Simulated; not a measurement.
# MgSe, response to strain

Base system: MgSe in the rock salt structure (space group Fm-3m, No. 225; a = 5.472 Å). Axes: x, y, z lie along the cube axes.

Strains are applied to the cell and any free atomic positions relax.

Level of theory: r2SCAN, PAW, 500 eV (without spin-orbit coupling).

Notes on the quantities. pressure: mean of the normal stresses, compression positive; energy relative to the base: free energy F.

| case | pressure | energy relative to the base | volume per atom |
|---|---|---|---|
| base | -0.01 GPa | 0 meV/atom | 20.48 Å³ |
| uniaxial strain ε_zz = +0.50 % | -0.33 GPa | +0.2 meV/atom | 20.59 Å³ |
| uniaxial strain ε_zz = +1.00 % | … | +0.8 meV/atom | 20.69 Å³ |
| uniaxial strain ε_zz = +1.50 % | -0.94 GPa | … | 20.79 Å³ |
| uniaxial strain ε_zz = +2.00 % | -1.22 GPa | +3.0 meV/atom | 20.89 Å³ |
| uniaxial strain ε_zz = +2.50 % | -1.49 GPa | +4.5 meV/atom | 21.00 Å³ |
| uniaxial strain ε_zz = +3.00 % | … | … | 21.10 Å³ |

Task: Complete the table.

Result: 
- uniaxial strain ε_zz = +1.00 %, pressure: -0.64 GPa
- uniaxial strain ε_zz = +1.50 %, energy relative to the base: +1.7 meV/atom
- uniaxial strain ε_zz = +3.00 %, pressure: -1.74 GPa
- uniaxial strain ε_zz = +3.00 %, energy relative to the base: +6.4 meV/atom

Stability against distortions was not tested.
